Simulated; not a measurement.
Starting structure for the (21-31) surface of hcp Cd in its 1x1 cell, outermost plane spacing 0.16 Å in the ideal cut.

```xyz
22
Lattice="6.4688 0.0000 0.0000 -2.9088 7.1977 0.0000 0.0000 0.0000 26.0000" Properties=species:S:1:pos:R:3 pbc="T T T"
Cd     3.3972     3.4389     8.0247
Cd     1.5868     6.2540     8.1878
Cd    -1.6476     5.9340     9.0034
Cd    -0.5492     1.5514     9.1665
Cd     2.6852     1.2315     9.9822
Cd     0.8748     4.0466    10.1453
Cd     4.1092     3.7266    10.9609
Cd     2.2987     6.5417    11.1240
Cd    -0.9357     6.2218    11.9397
Cd     0.1628     1.8392    12.1028
Cd     3.3972     1.5192    12.9184
Cd     1.5868     4.3343    13.0816
Cd     4.8211     4.0144    13.8972
Cd     3.0107     6.8294    14.0603
Cd    -0.2237     6.5095    14.8760
Cd     0.8748     2.1269    15.0391
Cd     4.1092     1.8069    15.8547
Cd     2.2987     4.6220    16.0178
Cd    -0.9357     4.3021    16.8335
Cd    -2.7461     7.1172    16.9966
Cd     0.4883     6.7972    17.8122
Cd     1.5868     2.4146    17.9753
```

These are PBE (plane waves to 420 eV, PAW) values and carry that method's errors.

Model: 22-atom slab, 10.0 Å thick at the start (thin: gaps and levels are the slab's own), 7x6x1 mesh, Fermi-Dirac 0.1 eV, dipole correction, all atoms relaxed; start symmetry kept, larger cells not searched; no spin, no spin-orbit, no U.

### Question
Which atoms move most when this structure relaxes, how far, and what energy is gained?

### Answer
The energy falls by 0.75 eV. Cd1 and Cd22, the outermost atoms, move most, but even the middle ones (Cd11, Cd12) shift by over 0.5 Å: the whole thin slab rearranges and keeps no bulk-like core, so these moves and this energy are the slab's own, not those of a surface on thick hcp Cd. Moves over a fifth of the largest (Å, atoms counted from 1):

```csv
atom,Δx,Δy,Δz
Cd1,-0.64,0.75,-0.14
Cd22,0.64,-0.75,0.14
Cd5,-0.19,0.41,-0.61
Cd18,0.19,-0.41,0.61
Cd11,0.56,0.02,-0.47
Cd12,-0.56,-0.02,0.47
Cd3,-0.29,0.46,-0.45
Cd20,0.29,-0.46,0.45
Cd10,0.56,-0.28,0.30
Cd13,-0.56,0.28,-0.30
Cd2,-0.50,0.21,0.32
Cd21,0.50,-0.21,-0.32
Cd9,0.35,0.11,-0.42
Cd14,-0.35,-0.11,0.42
Cd8,0.34,-0.29,0.30
Cd15,-0.34,0.29,-0.30
Cd7,0.19,0.16,-0.43
Cd16,-0.19,-0.16,0.43
Cd4,-0.17,-0.04,0.33
Cd19,0.17,0.04,-0.33
Cd6,0.00,-0.10,0.24
Cd17,0.00,0.10,-0.24
```

Path of the relaxation:

```csv
step,E − E_final (eV),largest force component (eV/Å)
1,0.751,0.340
3,0.243,0.067
4,0.161,0.053
6,0.043,0.028
7,0.029,0.087
9,0.010,0.036
10,0.005,0.019
12,0.000,0.011
```
